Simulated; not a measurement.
The reference is BeS in the zinc blende structure (space group F-43m, No. 216; a = 4.876 Å). Axes: x, y, z lie along the cube axes.

Level of theory: PBE, without spin-orbit coupling.

Strains are applied to the cell and any free atomic positions relax; under biaxial strain the out-of-plane vector relaxes too.

One change was made to it. Results:

The energy rises by 3.1 meV/atom; the valence-band top at Γ (three highest levels, from the VBM) goes from 0.00, 0.00, 0.00 eV to 0.00, -0.11, -0.11 eV; the band gap shrinks by 0.04 eV (3.15 eV → 3.11 eV).

Problem. What was done to the base?
(A) biaxial strain +1.25 %, plane normal [111], relaxed out of plane
(B) biaxial strain −0.83 %, plane normal [111], relaxed out of plane
(C) biaxial strain +2.50 %, plane normal [111], relaxed out of plane

Solution. A, biaxial strain +1.25 %, plane normal [111], relaxed out of plane. For comparison, the energy relative to the base in the other runs: biaxial strain +2.50 %, plane normal [111], relaxed out of plane gives +12 meV/atom; biaxial strain −0.83 %, plane normal [111], relaxed out of plane gives +1.4 meV/atom.

No phonon test of stability was made.
